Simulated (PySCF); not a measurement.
PySCF 2.14.0, PBE0/def2-svp, df: In(Me)3(AsH3) ([AsH3].[CH3][In]([CH3])[CH3]), 17 atoms. The geometry is a generated start, not checked to be a minimum at this level.

- task = energy
- method = pbe0
- basis = def2-svp
- two-electron scheme = density fitting
- mol.max_memory = 3000 MB
- mf.max_cycle = 100
- mf.conv_tol = 1e-09 (default)
- mf.grids.level = 3 (default)
- effective core potentials = those of the basis set, past Kr
- basis functions = 160
- grid points = 202352

```xyz
17

In     0.0662     0.4434     0.8172
C      2.2847     0.4699     0.5623
H      2.6993    -0.5192     0.7541
H      2.7653     1.1839     1.2314
H      2.5166     0.7544    -0.4640
C     -0.9425    -1.2426     1.8864
H     -1.3243    -1.9349     1.1374
H     -1.7772    -0.8928     2.4929
H     -0.2419    -1.7757     2.5274
C     -1.1557     2.1094    -0.0405
H     -1.9974     2.3706     0.6014
H     -1.5469     1.7690    -1.0039
H     -0.5528     3.0011    -0.2076
As    -0.1508    -1.1438    -1.9827
H      0.7475    -2.2227    -2.5045
H     -0.0603    -0.4580    -3.3100
H     -1.3298    -1.9120    -2.4972
```

With the defaults (mf.DIIS = CDIIS, mf.diis = true, mf.level_shift = 0, mf.diis_space = 8, mf.damp = 0, mf.diis_start_cycle = 1, mf.init_guess = minao, newton = off) it converges in 14 Fock builds. One run each on 2 threads, 1 BLAS thread, with these changes:
- mf.diis_space = 5
- newton = Hessian by the SCF's own integrals
- mf.level_shift = 0.3 Hartree
- mf.diis = false
- mf.DIIS = ADIIS
- mf.DIIS = EDIIS
- mf.level_shift = 1 Hartree
- mf.damp = 0.3, mf.diis_start_cycle = 4
- mf.init_guess = huckel

Question: Which of these changes keep the SCF from converging, or lead it to another solution?

Answer: No convergence: mf.DIIS = EDIIS; mf.diis = false (the run ends without SCF convergence in 100 cycles). The rest reach the solution of the defaults.

```tsv
setting	Fock builds	end
mf.damp = 0.3, mf.diis_start_cycle = 4	13	same solution
mf.init_guess = huckel	13	same solution
the defaults	14	same solution
mf.diis_space = 5	14	same solution
mf.level_shift = 0.3 Hartree	16	same solution
mf.DIIS = ADIIS	17	same solution
mf.level_shift = 1 Hartree	34	same solution
newton = Hessian by the SCF's own integrals	44	same solution
mf.DIIS = EDIIS	101	no convergence
mf.diis = false	101	no convergence
```

Under newton the count holds the products with the orbital Hessian.
